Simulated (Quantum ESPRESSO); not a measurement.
Quantum ESPRESSO run on Li3Ag (I4mm, 4 atoms in the cell): self-consistent single point.

Computed with PBEsol, GBRV 1.5 ultrasoft (PBESOL) pseudopotentials (plane waves; Quantum ESPRESSO 7.5).

```xyz
4
Lattice="-2.1028 2.1028 3.6576 2.1028 -2.1028 3.6576 2.1028 2.1028 -3.6576" Properties=species:S:1:pos:R:3 pbc="T T T"
Li     2.1028     0.0000     1.8288
Li     0.0000     2.1028     1.8288
Li     0.0000     0.0000     3.7076
Ag     0.0000     0.0000     0.0000
```

Reference input (self-consistent single point, DFT, PBEsol, plane waves, GBRV 1.5 ultrasoft (PBESOL) pseudopotentials): ecutwfc = 40 Ry; ecutrho = 320 Ry; occupations = smearing; smearing = gaussian; degauss = 0.0073499 Ry; potentials = {Li: li_pbesol_v1.4.uspp.F.UPF, Ag: ag_pbesol_v1.4.uspp.F.UPF}; K_POINTS = automatic 5 5 5 0 0 0; conv_thr = 1e-09 Ry; mixing_beta = 0.4. This run's input differs from it in these lines:

```diff
@@ -17,2 +17,3 @@
     degauss = 0.0073499,
+    nbnd = 14,
 /
```

Output, abridged:

```
     Self-consistent Calculation

     iteration #  1     ecut=    40.00 Ry     beta= 0.40

     total energy              =    -323.44915375 Ry
     estimated scf accuracy    <      34.04563694 Ry

     iteration #  2     ecut=    40.00 Ry     beta= 0.40

     total energy              =    -338.80360329 Ry
     estimated scf accuracy    <      10.09876678 Ry

     iteration #  3     ecut=    40.00 Ry     beta= 0.40

     total energy              =    -338.58636456 Ry
     estimated scf accuracy    <       2.33297985 Ry

   [... 55 blocks of this kind left out ...]

     iteration # 59     ecut=    40.00 Ry     beta= 0.40

     total energy              =    -338.64942025 Ry
     estimated scf accuracy    <          6.1E-09 Ry

     iteration # 60     ecut=    40.00 Ry     beta= 0.40
     c_bands:  1 eigenvalues not converged
     End of self-consistent calculation

     the Fermi energy is     9.7583 ev

!    total energy              =    -338.64942026 Ry
     estimated scf accuracy    <          1.1E-10 Ry
     smearing contrib. (-TS)   =      -0.00000000 Ry
     internal energy E=F+TS    =    -338.64942026 Ry

     convergence has been achieved in  60 iterations

     Forces acting on atoms (cartesian axes, Ry/au):

     atom    1 type  1   force =     0.00000000    0.00000000    0.00217886
     atom    2 type  1   force =     0.00000000    0.00000000    0.00217886
     atom    3 type  1   force =    -0.00000000   -0.00000000   -0.00403860
     atom    4 type  2   force =    -0.00000000   -0.00000000   -0.00031911

     Total force =     0.005090     Total SCF correction =     0.000002

          total   stress  (Ry/bohr**3)                   (kbar)     P=        5.64
   0.00001236   0.00000000   0.00000000            1.82        0.00        0.00
   0.00000000   0.00001236   0.00000000            0.00        1.82        0.00
   0.00000000   0.00000000   0.00009034            0.00        0.00       13.29

   JOB DONE.
```

The run converged in 60 iterations, but to a wrong state: the cell's 28 electrons fill all 14 bands at every k-point, so this metal has no empty states and can't form its Fermi surface. The reference run has 18 bands. The shifts in energy and pressure below, and the Fermi energy above, are artefacts of too few bands. Against the reference run the free energy goes up by 167 meV/atom, the pressure goes from -0.46 to 0.56 GPa and the largest force goes from 0.111 to 0.104 eV/Å. The full log also holds: “c_bands:  1 eigenvalues not converged”.

The starting cell comes from a database of computed structures (which also holds hypothetical and non-ambient phases and stackings), without a prior relaxation at this level. Its lattice was rescaled by up to half a per cent. One atom was moved a little off its site on purpose.

Cost on one core of a shared machine: roughly 60 s.
